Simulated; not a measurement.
# Worked example: self-consistent single point of GaCuSeS (I2_12_12_1, 8 atoms in the cell) in the unnamed code

Computed with PBEsol, PAW files made with PBE (plane waves; the unnamed code).

The input file:

Unnamed-code input:
```yaml
crystal:
  lattice:
    - [-2.735500, 2.739090, 5.433890]
    - [2.735500, -2.739090, 5.433890]
    - [2.735500, 2.739090, -5.433890]
  atoms:
    - { symbol: Ga, position_ang: [2.735500, -1.369545, 4.133777] }
    - { symbol: Ga, position_ang: [2.735500, 1.369545, 1.300113] }
    - { symbol: Cu, position_ang: [0.000000, 1.369545, 4.197137] }
    - { symbol: Cu, position_ang: [0.000000, 4.108635, 1.236753] }
    - { symbol: Se, position_ang: [1.324037, -0.000000, 2.716945] }
    - { symbol: Se, position_ang: [-1.324037, 2.739090, 2.716945] }
    - { symbol: S, position_ang: [1.367750, 2.735913, 0.000000] }
    - { symbol: S, position_ang: [4.103250, 0.003177, -0.000000] }
basis:
  ecutwfc: 420.0
kpoints:
  mp_grid:
    grid: [3, 3, 3]
hamiltonian:
  xc: pbesol
  pseudopotentials:
    paw: { folder: ./paw }
    kind: paw
scf:
  occupations:
    method: fermi_dirac
    width: 0.02
output:
  forces: true
  eigenvalues: true
  stress: true
```

Log, with long lists cut:

```
WARN dft: RAYON_NUM_THREADS=1 ignored (pool sized by the plan → 1); use --threads N
Pseudopotentials: kind: paw
Pseudopotential: Ga, paw, valence charge 13
Pseudopotential: Cu, paw, valence charge 19
Pseudopotential: Se, paw, valence charge 16
Pseudopotential: S, paw, valence charge 6
Crystal: 8 atoms, lattice volume = 162.860 Å³
Basis set: ecut = 420 eV, 3147 PW (Γ), exchange–correlation on 90×90×90 points (8 copies of the dense FFT grid, shifted against one another)
Bands: 65, of which v1, the nominal top of the filled ones, is band 54 counted from 1 (53 counted from 0)
Symmetry: 4 space group operations
Space group: I212121 (ITA 24), of the structure as read, at distance tolerance 5.5e-5 Å
k-points: 8 of 27 (time reversal used)
PAW frozen core: Ga, regenerated for the run's functional, and the local potential with it
PAW frozen core: Cu, regenerated for the run's functional, and the local potential with it
PAW frozen core: Se, regenerated for the run's functional, and the local potential with it
PAW frozen core: S, regenerated for the run's functional, and the local potential with it
Initial density: superposition of atomic densities (chi_scale 0.1, normalization cell, long waves kept (reshape's long-wave potential 0.02 eV rms))
Initial wavefunctions: pseudopotential atomic-orbital guess
Eigensolver: davidson
Functional: x = pbesol(κ = 0.804, μ = 0.12345679012345678), c = pbesol(β = 0.046)
SCF iter   1: F=—  HF=-33287.130953 eV  |F-HF|=—  |Δ(HF+E_count)|=         —  Δρ=4.67e-2  dr2=2.75e0  ethr=3.10e-3  ⟨swp⟩=6.1  Hψ=1977  notcnv=0  defer=1
all-band conjugate gradients solve this SCF's bands
preconditioner: auto → Resta (q_TF=auto, 2.548 Å⁻¹)
SCF iter   2: F=—  HF=-33286.524513 eV  |F-HF|=—  |Δ(HF+E_count)|=   6.06e-1  Δρ=2.84e-2  dr2=7.89e-1  ethr=2.55e-3  ⟨swp⟩=3.5  Hψ=945  notcnv=0  defer=43
SCF iter   3: F=—  HF=-33286.605984 eV  |F-HF|=—  |Δ(HF+E_count)|=   8.15e-2  Δρ=3.15e-2  dr2=1.03e0  ethr=7.31e-4  ⟨swp⟩=2.9  Hψ=964  notcnv=0  defer=43
SCF iter   4: F=—  HF=-33286.336230 eV  |F-HF|=—  |Δ(HF+E_count)|=   2.70e-1  Δρ=1.16e-2  dr2=1.36e-1  ethr=7.31e-4  ⟨swp⟩=2.0  Hψ=1077  notcnv=0  defer=43
SCF iter   5: F=—  HF=-33286.320087 eV  |F-HF|=—  |Δ(HF+E_count)|=   1.61e-2  Δρ=2.28e-3  dr2=6.93e-3  ethr=1.26e-4  ⟨swp⟩=2.4  Hψ=744  notcnv=0  defer=43
SCF iter   6: F=—  HF=-33286.320566 eV  |F-HF|=—  |Δ(HF+E_count)|=   4.79e-4  Δρ=8.76e-4  dr2=1.77e-3  ethr=6.42e-6  ⟨swp⟩=2.0  Hψ=809  notcnv=0  defer=43
SCF iter   7: F=—  HF=-33286.321370 eV  |F-HF|=—  |Δ(HF+E_count)|=   8.05e-4  Δρ=5.92e-4  dr2=5.85e-4  ethr=1.64e-6  ⟨swp⟩=2.0  Hψ=844  notcnv=0  defer=43
SCF iter   8: F=—  HF=-33286.321352 eV  |F-HF|=—  |Δ(HF+E_count)|=   1.88e-5  Δρ=1.13e-4  dr2=1.84e-5  ethr=5.42e-7  ⟨swp⟩=2.0  Hψ=845  notcnv=0  defer=43
SCF iter   9: F=—  HF=-33286.321401 eV  |F-HF|=—  |Δ(HF+E_count)|=   4.98e-5  Δρ=8.03e-5  dr2=6.77e-6  ethr=1.71e-8  ⟨swp⟩=2.0  Hψ=717  notcnv=0  defer=43
SCF iter  10: F=—  HF=-33286.321407 eV  |F-HF|=—  |Δ(HF+E_count)|=   5.37e-6  Δρ=1.99e-5  dr2=4.64e-7  ethr=6.27e-9  ⟨swp⟩=2.0  Hψ=685  notcnv=0  defer=43
SCF iter  11: F=—  HF=-33286.321407 eV  |F-HF|=—  |Δ(HF+E_count)|=   2.00e-7  Δρ=1.14e-5  dr2=1.52e-7  ethr=9.26e-11  ⟨swp⟩=12.0  Hψ=2594  notcnv=0
SCF iter  12: F=-33286.321407 eV  HF=-33286.321407 eV  |F-HF|=1.18e-9  |Δ(HF+E_count)|=   7.45e-9  Δρ=1.26e-6  dr2=2.67e-9  ethr=9.26e-11  ⟨swp⟩=4.1  Hψ=1824  notcnv=0
SCF 1 converged in 12 iterations: F = -33286.321407 eV  dr2 = 2.67e-9
SCF converged after 12 iterations
Free energy (F): -33286.321407 eV
Harris-Foulkes:  -33286.321407 eV  (|F-HF|=1.18e-9)
Internal energy: -33286.321403 eV  (E = F + TS)
E sigma→0 (E₀):  -33286.321405 eV
Entropy (-TS):   -0.000004 eV (-0.001 meV/atom)
Fermi energy:    8.298354 eV
--- Per-component energies (eV) ---
  E_band       = -1906.150227
  E_kinetic    = 1177.859664
  E_local      = -21068.113604  (includes V_loc(G=0)·N_el)
  E_nonlocal   = 977.275335
  E_hartree    = 10174.363897
  E_xc         = -605.173376
  E_vxc        = -632.190107  (∫ρ·V_xc dr)
  E_paw        = -12829.151891  (= ΣΔE_a)
  E_vpaw       = -2709.713664  (= ΣTr[D̂ρ^β])
  E_aug_tail   = 0.000750  (compensation charges beyond the density's cutoff)
  E_ewald      = -11117.661344
  E_core_change = 4.279166  (= ΣΔE_core)
  E_smearing   = -0.000004  (= −TS)
  E_closure    = 0.000000  (closes the sum)
  Σ components = -33286.321407   (vs F -33286.321407, Δ=0.00e0)
--- Forces (eV/Å), atoms counted from 1 ---
  atom   1  Ga     0.00000000     0.00000000    -0.05710032
  atom   2  Ga     0.00000000     0.00000000     0.05710032
  atom   3  Cu     0.00000000     0.00000000     0.09201937
  atom   4  Cu     0.00000000     0.00000000    -0.09201937
  atom   5  Se    -0.11178878     0.00000000     0.00000000
  atom   6  Se     0.11178878     0.00000000    -0.00000000
  atom   7  S     -0.00000000     0.09240628    -0.00000000
  atom   8  S      0.00000000    -0.09240628    -0.00000000
  max |Σ_I F_I| component: 2.13e-17 eV/Å
--- Stress (GPa, compression-positive) ---
       -2.008712       0.000000       0.000000
        0.000000      -1.969938       0.000000
        0.000000       0.000000      -1.961534
  P = ⅓ Tr σ = -1.9801 GPa (-19.801 kbar)
  The stress holds the Pulay correction. Without it, at fixed plane waves, as pw.x and ABINIT print it: P = -2.0296 GPa
--- Band table (eV; the first three rows and the last of 8) ---
  k-point 0: bands = ["-103.2901", "-103.2901", "-60.8544", "-60.8542", "-60.8420", "-60.8419", "-60.8242", "-60.8241", "-39.8268", "-39.8267", "-39.8239", "-39.8235", "-39.7703", "-39.7701", "-39.7369", "-39.7365", "-39.7261", "-39.7261", [...]
  k-point 1: bands = ["-103.2901", "-103.2901", "-60.8544", "-60.8543", "-60.8419", "-60.8419", "-60.8242", "-60.8242", "-39.8268", "-39.8267", "-39.8238", "-39.8237", "-39.7703", "-39.7702", "-39.7367", "-39.7366", "-39.7261", "-39.7261", [...]
  k-point 2: bands = ["-103.2901", "-103.2901", "-60.8544", "-60.8543", "-60.8419", "-60.8419", "-60.8242", "-60.8241", "-39.8268", "-39.8267", "-39.8238", "-39.8236", "-39.7703", "-39.7702", "-39.7368", "-39.7366", "-39.7261", "-39.7261", [...]
  k-point 7: bands = ["-103.2901", "-103.2901", "-60.8544", "-60.8543", "-60.8420", "-60.8419", "-60.8242", "-60.8241", "-39.8268", "-39.8267", "-39.8238", "-39.8236", "-39.7703", "-39.7702", "-39.7368", "-39.7366", "-39.7261", "-39.7261", [...]
```

The run converged in 12 iterations.

The starting cell comes from a database of computed structures (which also holds hypothetical and non-ambient phases and stackings), without a prior relaxation at this level. The unnamed code's pressure includes its estimate of the finite-basis (Pulay) stress.
